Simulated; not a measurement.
The parent structure is GaN in the wurtzite structure (space group P6_3mc, No. 186).

```
CELL_PARAMETERS angstrom
      3.18258     0.00000     0.00000
     -1.59129     2.75619     0.00000
      0.00000     0.00000     5.18543
ATOMIC_POSITIONS crystal
  Ga 0.33333 0.66667 0.00019
  Ga 0.66667 0.33333 0.50019
  N  0.33333 0.66667 0.37681
  N  0.66667 0.33333 0.87681
```

Cartesian axes are those of the cell as printed.

Method: PBEsol, no SOC.

Strains are applied to the cell and any free atomic positions relax.

One change was made to it. Results:

| quantity | base | after |
|---|---|---|
| hole mass | – | 0.16 mₑ along y, 2.1 mₑ across (at Γ) |
| energy relative to the base (free energy F) | 0 meV/atom | +3.8 meV/atom |
| pressure (mean of the normal stresses, compression positive) | 0.00 GPa | -3.24 GPa |

Which of these changes matches the shifts?
A. uniaxial strain ε_xx = +2.40 %
B. uniaxial strain ε_xx = +1.80 %
C. uniaxial strain ε_xx = +3.00 %
D. uniaxial strain ε_xx = +0.60 %

B, uniaxial strain ε_xx = +1.80 %. For comparison, the energy relative to the base in the other runs: uniaxial strain ε_xx = +2.40 % gives +6.8 meV/atom; uniaxial strain ε_xx = +0.60 % gives +0.4 meV/atom; uniaxial strain ε_xx = +3.00 % gives +10 meV/atom.

The levels and masses belong to the bands next to the band gap. Masses are band curvatures over ±0.01 Å⁻¹ around the edge. No phonon test of stability was made.
